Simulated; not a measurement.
Consider ZnSiP$_{2}$ in the chalcopyrite structure (space group I-42d, No. 122; a = 5.4187 Å, c = 10.5394 Å).

Levels (PAW): PBE (420 eV, no SOC); HSE06 (420 eV, spin-orbit coupling left out).

Its gap is 1.36 eV with PBE and 2.03 eV with HSE06.

Now apply this change: cell and atoms relaxed at a pressure of 4.2 GPa.

With PBE the gap becomes 1.25 eV.

If the HSE06 correction stayed the same, what would the HSE06 gap be, and what does the HSE06 run give?

A rigid correction of +0.67 eV gives 1.92 eV. The HSE06 run gives 1.92 eV, so the two effects roughly add.

Single points use the geometry relaxed with PBE. Load acts through the strain it causes; cell and atoms are relaxed under it. Stability against distortions was not tested.
